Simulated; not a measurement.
Sensitivity of a calculation on Ag2TiI6O18 (P1, 27 atoms in the cell) to its settings

```
CELL_PARAMETERS angstrom
      5.46660     3.15614     3.76023
     -5.46660     3.15614     3.76023
      0.00000    -6.31229     3.76023
ATOMIC_POSITIONS crystal
  Ag 0.67929 0.67991 0.67228
  Ag 0.32334 0.32192 0.32532
  Ti 0.00785 0.99319 0.01492
  I  0.22482 0.62385 0.84239
  I  0.84598 0.21980 0.62304
  I  0.62325 0.82967 0.21863
  I  0.77207 0.37413 0.16261
  I  0.15982 0.77775 0.37500
  I  0.36979 0.16744 0.76917
  O  0.06730 0.81143 0.82576
  O  0.82024 0.06155 0.80391
  O  0.80329 0.81686 0.06409
  O  0.93993 0.19069 0.18183
  O  0.17795 0.93359 0.18504
  O  0.18994 0.19179 0.93838
  O  0.42815 0.79048 0.87021
  O  0.87758 0.42079 0.79720
  O  0.77933 0.86831 0.42039
  O  0.57196 0.22875 0.13587
  O  0.12121 0.56406 0.20298
  O  0.21683 0.13351 0.57671
  O  0.18829 0.55882 0.58645
  O  0.58831 0.18684 0.54884
  O  0.55243 0.59167 0.18496
  O  0.81470 0.43535 0.41401
  O  0.40770 0.81556 0.45075
  O  0.44865 0.41228 0.80926
```

Base run A: PBEsol, default PAW files made with PBE, self-consistent single point.

Its settings: basis.ecutwfc = 420 eV; kpoints.mp_grid.grid = 3 3 3; hamiltonian.xc = pbesol; hamiltonian.pseudopotentials = {kind: paw} (the program's default PAW files); scf.occupations.method = methfessel_paxton; scf.occupations.width = 0.05 eV.

The starting cell comes from a database of published, mostly measured structures (it also holds non-ambient and calculated ones), without a prior relaxation at this level. Its atoms were displaced at random from the sites of space group no. 148. Spin-orbit coupling is off. The base run's pressure of about 3 GPa is that of the unrelaxed cell with displaced atoms, so it doesn't tell how far the cell is from its equilibrium volume. In the base run, forces exceed 1 eV/Å. The program's pressure includes its estimate of the finite-basis (Pulay) stress. Another mesh or the band path of this cell gives a smaller gap, so this value is not converged in the mesh.

ΔF is the free energy per atom less that of run A. 

```tsv
run	change	ΔF (meV/atom)	pressure (GPa)	largest force (eV/Å)	gap on the mesh (eV)	k-points
A	base	0.00	3.01	6.664	2.485	14
B	kpoints.mp_grid.grid: 3 3 3 → 1 1 1; kpoints.mp_grid.shift: default → 0.5 0.5 0.5	51.5	3.81	6.234	2.454	1
C	scf.convergence.dr2_threshold: default (1e-07 eV) → 0.1 eV	0.12	3.04	6.671	2.487	14
D	kpoints.mp_grid.grid: 3 3 3 → 5 5 5	0.00	3.01	6.663	2.420	63
E	scf.occupations.width: 0.05 eV → 0.025 eV	0.00	3.01	6.664	2.485	14
F	scf.mixing.algorithm: default (the program chose MSR1) → broyden; scf.mixing.beta: default → 0.2	0.00	3.01	6.664	2.485	14
G	scf.self_checks: default → high	0.00	3.01	6.664	2.485	14
H	scf.mixing.preconditioner: default (the program chose Resta) → kerker; scf.mixing.q_tf: default → 0.5	0.00	3.01	6.664	2.485	14
```

Run D against A: The free energy hardly moves (within 1 meV/atom), the pressure stays at 3.01 GPa, the largest force moves little (6.664 to 6.663 eV/Å) and the gap on the mesh goes from 2.485 to 2.420 eV.

Run F against A: The free energy is nearly the same (within 1 meV/atom), the pressure stays at 3.01 GPa, the largest force stays at 6.664 eV/Å and the gap on the mesh stays at 2.485 eV.

Run B against A: The free energy rises by 51.5 meV/atom, the pressure goes from 3.01 to 3.81 GPa, the largest force goes from 6.664 to 6.234 eV/Å and the gap on the mesh goes from 2.485 to 2.454 eV.

Keys are those of the program.
